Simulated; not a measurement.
A computed series for TiAl: response to strain

Take TiAl (space group P4/mmm, No. 123; relaxed with 0.1 eV smearing) as the base.

```
TiAl
1.0
    2.82407     0.00000     0.00000
    0.00000     2.82407     0.00000
    0.00000     0.00000     4.07475
Ti Al
1 1
Direct
  0.00000   0.00000   0.00000
  0.50000   0.50000   0.50000
```

Cartesian axes are those of the cell as printed.

Strains are applied to the cell and any free atomic positions relax.

The values are results of an electronic-structure code, PBE, PAW, cutoff 420 eV, no spin-orbit coupling, not measurements.

Notes on the quantities. energy relative to the base: free energy F; pressure: mean of the normal stresses, compression positive.

```tsv
variant	energy relative to the base	pressure	volume per atom
base	0 meV/atom	0.0 GPa	16.25 Å³
tensor shear ε_xz = +2.00 %	+9.0 meV/atom	0.2 GPa	16.24 Å³
tensor shear ε_xz = +1.14 %	?	0.1 GPa	16.25 Å³
tensor shear ε_xz = +1.43 %	?	0.1 GPa	16.25 Å³
tensor shear ε_xz = +1.71 %	+6.6 meV/atom	0.2 GPa	16.24 Å³
tensor shear ε_xz = +0.57 %	+0.7 meV/atom	0.0 GPa	16.25 Å³
tensor shear ε_xz = +0.29 %	+0.2 meV/atom	0.0 GPa	16.25 Å³
tensor shear ε_xz = +0.86 %	?	0.0 GPa	16.25 Å³
```

Question: Complete the table.

Answer: 
- tensor shear ε_xz = +1.14 %, energy relative to the base: +2.9 meV/atom
- tensor shear ε_xz = +1.43 %, energy relative to the base: +4.6 meV/atom
- tensor shear ε_xz = +0.86 %, energy relative to the base: +1.7 meV/atom

Stability against distortions was not tested. The final runs are not spin-polarised.
